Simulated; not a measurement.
Subject: the formation energy of MoS2 (R3m) from the elements. Reaction: 2 S (Fddd) + Mo (bcc) → MoS2 (R3m). The sign is products less reactants. The value is per atom of the solid.

MoS2 (R3m), 3 atoms in the cell; this is a cell whose start was taken from, or built on, an entry of a structure database, and that this text hasn't matched to a measured one; spin state with PBE: run without spin, k-point mesh 12×12×12 on the run's own vectors.
```xyz
3
Lattice="-1.5766 2.7307 0.0000 -3.1531 0.0000 0.0000 -1.5766 0.9102 6.0007" Properties=species:S:1:pos:R:3 pbc="T T T"
Mo    -4.7297     2.7307     0.0044
S     -3.1531     1.8204     4.4411
S     -1.5766     0.9102     1.5669
```

S (Fddd), 32 atoms in the cell, k-point mesh 4×4×4 on the run's own vectors. Conventional cell: a = 10.3211 Å, b = 12.6924 Å, c = 24.3750 Å, α = β = γ = 90.00°.

Mo (bcc, Im-3m), 1 atom in the cell; spin state with PBE: run without spin, k-point mesh 26×26×26 on the run's own vectors. Conventional cell: a = b = c = 3.131 Å, α = β = γ = 90.00°.

Computed with an electronic-structure code (plane waves, PAW), the program's default PAW set, cutoff 500 eV. The structures are at rest with PBE+D3(BJ); other levels are single points on them. Neutral cells; Fermi-Dirac smearing of at most 0.10 eV in the solids, energies taken to zero width. The lattices are those relaxed with PBE+D3(BJ), so at other levels the solids can be strained. Larger cells are relaxed from a start prepared with the learned potential CHGNet, on a coarser mesh till forces fall under 0.03 eV/Å, which some starts already meet. A dispersion term (D3(BJ), or D4 for r2SCAN) was computed beside these levels and is taken off wherever the name lacks it. No zero-point or thermal terms. No structure search was made; lower ones may exist. No Hubbard U is applied.

Task: Predict the value from r2SCAN.

Result: -0.97 eV/atom, for 2 S (Fddd) + Mo (bcc) → MoS2 (R3m).

The program is a code for electronic structure.
